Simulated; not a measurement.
## Pressure series in CdTe

The parent structure is CdTe in the wurtzite structure (space group P6_3mc, No. 186; a cell from a computed database, its experimental status unchecked).

Space group P6₃mc (No. 186); a = 4.583 Å, b = 4.583 Å, c = 7.516 Å, α = 90.00°, β = 90.00°, γ = 120.00°

| atom | site | symmetry | x | y | z |
|---|---|---|---|---|---|
| Cd | 2b | 3m. | 0.6667 | 0.3333 | 0.0003 |
| Te | 2b | 3m. | 0.6667 | 0.3333 | 0.3747 |

Cell and atoms are relaxed at each pressure.

Computed with PBEsol (PAW; 420 eV plane waves; spin-orbit coupling left out).

Base values:

The band gap is 0.69 eV.

Problem. The aim is a band gap between 0.94 eV and 1.03 eV. Which of these changes reaches it?
(A) pressure 5 GPa
(B) pressure 0.7 GPa
(C) pressure 0.3 GPa
(D) pressure 1.5 GPa

Solution. A, pressure 5 GPa. It gives 0.97 eV; pressure 0.3 GPa gives 0.71 eV; pressure 1.5 GPa gives 0.79 eV; pressure 0.7 GPa gives 0.74 eV. Changes not listed may reach it too

Spin-orbit coupling, missing from the scalar runs, can matter with Te. Load acts through the strain it causes; cell and atoms are relaxed under it. No phonon test of stability was made. No other phases were tried under pressure. The base started in Cmc2_1 and relaxed to P6_3mc at this level. This is not the structure that CdTe has at room temperature and ambient pressure.
